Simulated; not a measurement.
The reference is Mg in the hcp (Mg type) structure (space group P6_3/mmc, No. 194; a = 3.1952 Å, c = 5.1966 Å; relaxed with 0.1 eV smearing). Axes: x lies along a and z along c of the hexagonal cell.

The values are results of DFT with PBE, PAW potentials and a 420 eV plane-wave cutoff, without spin-orbit coupling, not measurements.

Before the change:

- Pressure: 0.0 GPa
- Shortest interatomic distance: 3.187 Å
- Band gap: zero

The change: uniaxial strain ε_xx = −1.00 %, all other strain components held at zero, atoms relaxed at fixed cell.

**Question.** What happens to the energy relative to the base, pressure, shortest interatomic distance and band gap?

**Answer.** The energy goes up by 0.5 meV/atom; the pressure (mean of the normal stresses, compression positive) goes from zero to 0.4 GPa; the shortest interatomic distance drops by 0.0233 Å (3.187 Å → 3.163 Å); the band gap remains zero.

No phonon test of stability was made.
